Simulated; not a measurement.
For rock-salt LaN, PBEsol (PAW) gives:

- equilibrium lattice constant a = 5.251 Å
- bulk modulus = 129 GPa
- band gap = 0.00 eV

Question: What does r²SCAN (plane waves, PAW) give for the same quantities?

Answer: 
- lattice constant a: 5.305 Å (increases by 1.0 %)
- bulk modulus: 131 GPa (hardly moves)
- band gap: 0.20 eV (goes up by 0.20 eV)

Changes are worked out from the printed values.

Unless a cell is named, each level is at its own relaxed cell (PBEsol 18.10, r²SCAN 18.66 Å³/atom).

Levels without +SOC have no spin–orbit coupling; where heavier elements are present it shifts gaps, mostly down, and can invert bands. A gap of zero means that the bands touch or overlap. Density-functional gaps are differences of (generalised) Kohn–Sham levels.

Caveats: the bulk modulus is −V dP/dV from two relaxed cells at ±2 % in volume (PBEsol, r²SCAN). The program's density-functional and Hartree–Fock values are scalar-relativistic unless marked +SOC, with PAW data made under PBE.

The program is a quantum-chemistry and plane-wave code.
